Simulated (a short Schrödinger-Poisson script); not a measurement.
MOS inversion layer, ZrO2 on p-type Si(110)

Stack: MOS inversion layer, ZrO2 on p-type Si(110), at 300 K.

| layer | material | thickness (nm) | Na (cm⁻³) |
|---|---|---|---|
| 1 | ZrO2 | 7.9 | - |
| 2 | Si | 210 | 4.2e18 |

The device is made up for the run: typed textbook-type constants, with dimensions and the other settings drawn at random. ZrO2: permittivity 25, conduction-band edge (eV) 1.45, gap (eV) 5.7, electron mass (mₑ) 0.3. Si: permittivity 11.7, conduction-band edge (eV) 0, gap (eV) 1.124, Nv at 300 K (cm⁻³) 3.1e19.

Channel valleys (confinement mass, in-plane density-of-states mass, number): Δ4 0.315, 0.324, 4; Δ2 0.19, 0.417, 2. At the gate the conduction-band edge of layer 1 lies 1.69 eV − eVg above the Fermi level of the channel; the field vanishes at the back. Gaps are held at their typed values at every temperature. Mesh 0.03 nm at interfaces.

Solved with a short Schrödinger-Poisson script written for these runs: 1D Poisson equation in equilibrium, electrons quantum, Hartree (BenDaniel-Duke, 12 states a valley, the channel's in-plane mass for all, wave functions ending at the dielectric), parabolic valleys, classical holes, full ionisation, no traps, pinning or gate leakage.

| Vg (V) | electrons (cm⁻²) | C (μF/cm²) | Δ4 E0 (meV) | Δ4 E1 (meV) | Δ2 E0 (meV) | Δ2 E1 (meV) |
|---|---|---|---|---|---|---|
| 0.6 | 6.72e7 | 0.490 | 319.3 | 499.8 | 364.8 | 572.9 |
| 0.8 | 2.20e10 | 0.536 | 169.4 | 361.9 | 217.7 | 440.5 |
| 1 | 9.86e11 | 1.59 | 70.0 | 272.5 | 121.4 | 354.8 |
| 1.2 | 3.16e12 | 1.93 | 37.8 | 248.6 | 92.8 | 332.7 |
| 1.4 | 5.62e12 | 2.03 | 20.6 | 239.0 | 79.0 | - |
| 1.6 | 8.20e12 | 2.09 | 8.4 | - | 70.2 | - |
| 1.8 | 1.08e13 | 2.13 | - | - | - | - |
| 2 | 1.35e13 | 2.16 | - | - | - | - |
| 2.2 | 1.62e13 | 2.18 | - | - | - | - |
| 2.4 | 1.90e13 | 2.20 | - | - | - | - |

Gate voltages with under 1e6 electrons/cm² are left out.

Subbands count from the Fermi level; a dash marks a level above the dielectric's band edge.
